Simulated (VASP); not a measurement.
## AgI: stress against strain

AgI (wurtzite, P6_3mc, 36.129 Å³/atom and stress up to 0.20 GPa in the relaxed cell, c along z) under an equal strain ε along x and y, with z held. PBE in VASP (plane waves, PAW), 480 eV, 12×12×4 Γ-centred mesh, Gaussian smearing 0.05 eV; ions are relaxed, or left where forces stay under 0.02 eV/Å, within the symmetry of each cell. Against the start cell, which lies near the measured one, the relaxed cell differs by 5.5 % in volume and 1.7 % in c; the values below rest on it. Stress is positive for a compressed cell.

Here s stands for strain and y for stress xx.

| strain (%) | stress xx (GPa) |
|---|---|
| -2.00 | 1.45 |
| -1.50 | 1.10 |
| 0.00 | 0.14 |
| 0.50 | -0.13 |
| 2.00 | -0.92 |
| 3.00 | ? |

Q: Using a straight line, estimate the missing y at s = 3.00 from the other rows, showing the fit.

A: Means: s -0.20000, y 0.328. About the means, the sum of products is -6.1270 and the sum of squares of s is 10.300; the slope is their ratio. Least squares gives y = 0.209 - 0.5949·s. Residuals (row less fit): 0.051, -0.001, -0.069, -0.042, 0.061; standard error 0.065 (degrees of freedom: 3). The slope gives the elastic constants C11 + C12 = 59 ± 2 GPa (± standard error of the fit, which holds the terms cut off). At the withheld row, y = 0.209 - 0.5949 × 3.0 = -1.576 GPa. The calculation gives -1.38 GPa, 0.196 GPa above the prediction (6.9 % of the range of y in the table). The row lies outside the fitted rows, so this is an extrapolation. From the scatter of the fitted rows alone, a prediction at this place has a standard error of 0.097 GPa, so the miss is 2.0 times that.

A polynomial of degree 2 through the 8 other runs of the series gives -1.37 there, so most of the miss is curvature that the fit leaves out. Spin-orbit coupling is left out, which can shift these values for the heavy elements here. Rows are the converged runs of the series near zero and its far end, less any whose ions stayed unrelaxed beside relaxed ones; series whose fitted rows scatter by over a few per cent of the range, as at a crossing or softening among them, aren't shown in this form. Most that stay on the fit to the last digits aren't either.
